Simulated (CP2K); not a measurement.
A user runs CP2K on NaCuO₂ (C2/m, 4 atoms in the cell) and asks whether the run is sound. The aim is a self-consistent single point with DFT PBEsol, GPW, DZVP-MOLOPT-SR-GTH basis, GTH-PBE potentials (GTH_POTENTIALS).

Cell that was meant: a = 3.4600 Å, b = 3.4600 Å, c = 6.1027 Å, α = 118.00°, β = 118.00°, γ = 46.78°.

Part of the input:

```
  &END DFT
  &SUBSYS
    &CELL
      ABC [bohr] 3.45998271 3.45998429 6.10269955
      ALPHA_BETA_GAMMA 118.00203202 118.00203077 46.78467240
      PERIODIC XYZ
    &END CELL
    &COORD
```

Log, with long lists cut:

```
 GLOBAL| Method name                                                        CP2K
   [... lines left out ...]
                        No outer SCF

 Extrapolation method: initial_guess

 Number of electrons:                                                         32
 Number of occupied orbitals:                                                 16
 Number of molecular orbitals:                                                22

 Number of orbital functions:                                                 60
 Number of independent orbital functions:                                     60
 SCF WAVEFUNCTION OPTIMIZATION

  Step     Update method      Time    Convergence         Total energy    Change
     1 NoMix/Diag. 0.20E+00      -  1100.24867820      -125.5639640328 -1.26E+02
     2 Broy./Diag. 0.20E+00      -     3.04408339      -106.0026567246  1.96E+01
     3 Broy./Diag. 0.20E+00      -     7.16562752      -113.2476211027 -7.24E+00
     4 Broy./Diag. 0.20E+00      -     0.29574689      -116.0242310249 -2.78E+00
     5 Broy./Diag. 0.20E+00      -     0.88275821      -116.5314726792 -5.07E-01
     6 Broy./Diag. 0.20E+00      -     0.10791658      -116.6564994031 -1.25E-01
   [... 4 lines left out ...]
    11 Broy./Diag. 0.20E+00      -     0.00022666      -116.5975093058 -3.50E-04
    12 Broy./Diag. 0.20E+00      -     0.00007509      -116.5975562196 -4.69E-05
    13 Broy./Diag. 0.20E+00      -     0.00002925      -116.5975284343  2.78E-05
    14 Broy./Diag. 0.20E+00      -     0.00000072      -116.5975211633  7.27E-06
  *** SCF run converged in    14 steps ***

  Overlap energy of the core charge distribution:               0.24485099540765
  Self energy of the core charge distribution:               -274.39784367254344
  Core Hamiltonian energy:                                    108.58720385396414
  Hartree energy:                                              75.80858353466959
  Exchange-correlation energy:                                -26.84030177027589
  Smearing free energy correction:                             -0.00001410448069
  Fermi energy:                                                 2.17228112341786

  Total energy:                                              -116.59752116325863
  Total energy (extrapolated to sigma->0):                   -116.59751411101828

   [... lines left out ...]
 STRESS|                        x                   y                   z
 STRESS|      x        4.85468019459E+07  -4.11794798352E+07   2.18692667416E+07
 STRESS|      y       -4.11794798352E+07   1.23651618251E+08   9.28171050822E+06
 STRESS|      z        2.18692667416E+07   9.28171050822E+06   9.95752213033E+07
 STRESS| 1/3 Trace                                             9.05912138334E+07
```

**Question.** Can these results be used? Check the input.

**Answer.** The run is not sound. The fault is this: cell typed in Angstrom and read as bohr. 1 bohr is 0.529 Å, so a mix-up scales every length by 1.89 or 0.529 and the volume by 6.75 or 0.148. To fix it, give the lengths in the unit that the key or card expects. The run converged in 14 iterations without an error; against the sound input the free energy rises by 75.3 eV/atom, the pressure goes from 1.45 to 9059 GPa, the largest force goes from 0.282 to 218.5 eV/Å and no clean gap remains on the mesh (levels overlap or are partly filled), against 0.55 eV before.

The sound input it was made from differs as follows (other fixes are possible):
```diff
-      ABC [bohr] 3.45998271 3.45998429 6.10269955
-      ALPHA_BETA_GAMMA 118.00203202 118.00203077 46.78467240
+      ABC 3.45998400 3.45998343 6.10269921
+      ALPHA_BETA_GAMMA 118.00202313 118.00202316 46.78465640
```

With that input, the run converged in 17 iterations: free energy E − TS -3474.0504 eV; top of the valence band (on the code's own zero) 3.49 eV; gap on the k-point mesh 0.55 eV; pressure 1.45 GPa; largest force (vector length) 0.282 eV/Å (DFT PBEsol, GPW, DZVP-MOLOPT-SR-GTH basis, GTH-PBE potentials (GTH_POTENTIALS)).

On the sound input: the starting cell comes from a database of published, mostly measured structures (it also holds non-ambient and calculated ones), without a prior relaxation at this level. Values carry the incompleteness of an atom-centred basis. The potentials were made for another functional than the one used.
